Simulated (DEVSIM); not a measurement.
System: W/Ta2O5/p-Ge capacitor, at 400 K.

| layer (left to right) | material | thickness (nm) | Na (cm⁻³) |
|---|---|---|---|
| 1 | Ta2O5 | 3.20 | - |
| 2 | Ge | 680 | 7.7e17 |

Metal gate on the left, work function 4.6 eV. Fixed charge at the semiconductor interface -1.2e10 cm⁻² (in units of +e); no interface traps.

The device is made up for the run: typed textbook-type constants, with dimensions and the other settings drawn at random. Values at 300 K; Nc and Nv go as T^1.5, mobilities as T to minus their exponent, the gap by Varshni's rule with the affinity fixed.

| parameter | Ta2O5 | Ge |
|---|---|---|
| gap (eV) | 4.4 | 0.664 |
| affinity (eV) | 3.3 | 4 |
| permittivity | 24 | 16 |
| Nc (cm⁻³) | - | 1.04e19 |
| Nv (cm⁻³) | - | 6e18 |
| Varshni α (eV/K) | - | 0.000477 |
| Varshni β (K) | - | 235 |

DEVSIM, 1D Poisson equation in equilibrium, Boltzmann statistics, complete ionisation; no quantum confinement or tunnelling. Metal contacts follow the ideal Schottky-Mott rule: no Fermi-level pinning, no interface dipoles.

Q: Tabulate band edges, carrier densities and field at 0.35 V on the gate.

A: Energies count from the Fermi level of the right contact; mesh points crowd at the junctions.

```json
[
 {"x (μm)": "0.000", "Ec (eV)": "0.950", "Ev (eV)": "-3.450", "n (cm⁻³)": "< 1e2", "p (cm⁻³)": "< 1e2", "field (V/cm)": "130000"},
 {"x (μm)": "0.0007753", "Ec (eV)": "0.960", "Ev (eV)": "-3.440", "n (cm⁻³)": "< 1e2", "p (cm⁻³)": "< 1e2", "field (V/cm)": "130000"},
 {"x (μm)": "0.001600", "Ec (eV)": "0.971", "Ev (eV)": "-3.429", "n (cm⁻³)": "< 1e2", "p (cm⁻³)": "< 1e2", "field (V/cm)": "130000"},
 {"x (μm)": "0.002493", "Ec (eV)": "0.982", "Ev (eV)": "-3.418", "n (cm⁻³)": "< 1e2", "p (cm⁻³)": "< 1e2", "field (V/cm)": "130000"},
 {"x (μm)": "0.003511", "Ec (eV)": "0.297", "Ev (eV)": "-0.327", "n (cm⁻³)": "2.9e15", "p (cm⁻³)": "7.1e14", "field (V/cm)": "190000"},
 {"x (μm)": "0.004745", "Ec (eV)": "0.320", "Ev (eV)": "-0.304", "n (cm⁻³)": "1.5e15", "p (cm⁻³)": "1.4e15", "field (V/cm)": "180000"},
 {"x (μm)": "0.006847", "Ec (eV)": "0.356", "Ev (eV)": "-0.268", "n (cm⁻³)": "5.3e14", "p (cm⁻³)": "3.9e15", "field (V/cm)": "160000"},
 {"x (μm)": "0.01286", "Ec (eV)": "0.437", "Ev (eV)": "-0.187", "n (cm⁻³)": "5.0e13", "p (cm⁻³)": "4.1e16", "field (V/cm)": "110000"},
 {"x (μm)": "0.02192", "Ec (eV)": "0.505", "Ev (eV)": "-0.119", "n (cm⁻³)": "6.9e12", "p (cm⁻³)": "2.9e17", "field (V/cm)": "46000"},
 {"x (μm)": "0.03735", "Ec (eV)": "0.535", "Ev (eV)": "-0.089", "n (cm⁻³)": "2.9e12", "p (cm⁻³)": "7.0e17", "field (V/cm)": "5200"},
 {"x (μm)": "0.06690", "Ec (eV)": "0.538", "Ev (eV)": "-0.086", "n (cm⁻³)": "2.6e12", "p (cm⁻³)": "7.7e17", "field (V/cm)": "50"},
 {"x (μm)": "0.1480", "Ec (eV)": "0.538", "Ev (eV)": "-0.086", "n (cm⁻³)": "2.6e12", "p (cm⁻³)": "7.7e17", "field (V/cm)": "≈ 0"},
 {"x (μm)": "0.2701", "Ec (eV)": "0.538", "Ev (eV)": "-0.086", "n (cm⁻³)": "2.6e12", "p (cm⁻³)": "7.7e17", "field (V/cm)": "≈ 0"},
 {"x (μm)": "0.4326", "Ec (eV)": "0.538", "Ev (eV)": "-0.086", "n (cm⁻³)": "2.6e12", "p (cm⁻³)": "7.7e17", "field (V/cm)": "≈ 0"},
 {"x (μm)": "0.5725", "Ec (eV)": "0.538", "Ev (eV)": "-0.086", "n (cm⁻³)": "2.6e12", "p (cm⁻³)": "7.7e17", "field (V/cm)": "≈ 0"},
 {"x (μm)": "0.6234", "Ec (eV)": "0.538", "Ev (eV)": "-0.086", "n (cm⁻³)": "2.6e12", "p (cm⁻³)": "7.7e17", "field (V/cm)": "≈ 0"},
 {"x (μm)": "0.6501", "Ec (eV)": "0.538", "Ev (eV)": "-0.086", "n (cm⁻³)": "2.6e12", "p (cm⁻³)": "7.7e17", "field (V/cm)": "≈ 0"},
 {"x (μm)": "0.6657", "Ec (eV)": "0.538", "Ev (eV)": "-0.086", "n (cm⁻³)": "2.6e12", "p (cm⁻³)": "7.7e17", "field (V/cm)": "≈ 0"},
 {"x (μm)": "0.6761", "Ec (eV)": "0.538", "Ev (eV)": "-0.086", "n (cm⁻³)": "2.6e12", "p (cm⁻³)": "7.7e17", "field (V/cm)": "≈ 0"},
 {"x (μm)": "0.6798", "Ec (eV)": "0.538", "Ev (eV)": "-0.086", "n (cm⁻³)": "2.6e12", "p (cm⁻³)": "7.7e17", "field (V/cm)": "≈ 0"},
 {"x (μm)": "0.6818", "Ec (eV)": "0.538", "Ev (eV)": "-0.086", "n (cm⁻³)": "2.6e12", "p (cm⁻³)": "7.7e17", "field (V/cm)": "≈ 0"},
 {"x (μm)": "0.6832", "Ec (eV)": "0.538", "Ev (eV)": "-0.086", "n (cm⁻³)": "2.6e12", "p (cm⁻³)": "7.7e17", "field (V/cm)": "≈ 0"}
]
```
